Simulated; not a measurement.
**BaHfO3, carrier doping**

The reference is BaHfO₃ in the cubic perovskite structure (space group Pm-3m, No. 221; a = 4.206 Å).

Carriers are added at fixed cell with a uniform background; the Fermi–Dirac width is that of 300 K.

Levels (PAW): PBE (420 eV, without spin-orbit coupling); PBEsol (420 eV, spin-orbit coupling left out).

The base cell above is that of PBE; each level relaxes its own structures.

```csv
case,"gap between the host's bands, PBE","gap between the host's bands, PBEsol"
electrons 2.0×10^21 cm⁻³,3.70 eV,3.65 eV
electrons 3.0×10^21 cm⁻³,3.73 eV,3.69 eV
electrons 5.0×10^21 cm⁻³,3.80 eV,3.75 eV
electrons 1.0×10^22 cm⁻³,3.90 eV,3.84 eV
holes 2.0×10^21 cm⁻³,3.72 eV,3.68 eV
holes 3.0×10^21 cm⁻³,3.77 eV,3.73 eV
holes 5.0×10^21 cm⁻³,3.87 eV,3.82 eV
holes 1.0×10^22 cm⁻³,4.12 eV,4.06 eV
```

PBE lies above PBEsol in every row, by 0.04 eV to 0.06 eV. They put the cases in the same order.

Charged cell with a jellium background: band edges are those of the host's band count, energies are not comparable with the neutral cell, and many-body gap narrowing is missing. With Hf present, leaving out spin-orbit coupling can change the band edges. Stability against distortions was not tested. The base started in P4mm and relaxed to Pm-3m at this level.
